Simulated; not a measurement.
Start of a relaxation of (Ti,Nb)C alloy cell NbTiC2 (rock salt start), prepared with a machine-learned potential:

```xyz
16
Lattice="-0.0001 4.4269 4.4271 4.4269 -0.0001 4.4271 4.4268 4.4268 0.0000" Properties=species:S:1:pos:R:3 pbc="T T T"
Ti     0.0000     0.0000     0.0000
Nb     2.2134     2.2134     0.0000
Ti     2.2134     0.0000     2.2135
Nb     4.4269     2.2134     2.2135
Nb     0.0000     2.2134     2.2135
Ti     2.2134     4.4269     2.2135
Ti     2.2134     2.2134     4.4271
Nb     4.4268     4.4268     4.4271
C      2.2134     2.2134     2.2421
C      4.4268     4.4268     2.1850
C      4.4003     2.1869     4.4271
C      6.6733     4.4598     4.4271
C      2.1804     4.3939     4.4271
C      4.4533     6.6668     4.4271
C      4.4268     4.4268     6.6692
C      6.6403     6.6402     6.6121
```

All values below come from PBE (plane waves to 420 eV, PAW). Spin–orbit coupling is left out; the runs are not spin-polarised. Its k-point mesh 5×5×5, Fermi–Dirac width 0.05 eV.

Held fixed: nothing of the cell; free forces relaxed under 0.03 eV/Å.

Problem. What does it relax into, and how much energy is released?

Solution. The energy falls by 0.034 eV, and the end has space group Imma, which the start had and the run cannot lower.

```xyz
16
Lattice="-0.0021 4.4122 4.4187 4.4122 -0.0021 4.4187 4.4101 4.4101 0.0000" Properties=species:S:1:pos:R:3 pbc="T T T"
Ti     0.0000     0.0000     0.0000
Nb     2.2050     2.2050     0.0000
Ti     2.2061    -0.0010     2.2094
Nb     4.4111     2.2040     2.2094
Nb    -0.0010     2.2061     2.2094
Ti     2.2040     4.4111     2.2094
Ti     2.2050     2.2050     4.4187
Nb     4.4101     4.4101     4.4187
C      2.2050     2.2050     2.2265
C      4.4101     4.4101     2.1922
C      4.3921     2.1850     4.4187
C      6.6308     4.4237     4.4187
C      2.1894     4.3965     4.4187
C      4.4281     6.6352     4.4187
C      4.4101     4.4101     6.6453
C      6.6151     6.6151     6.6110
```
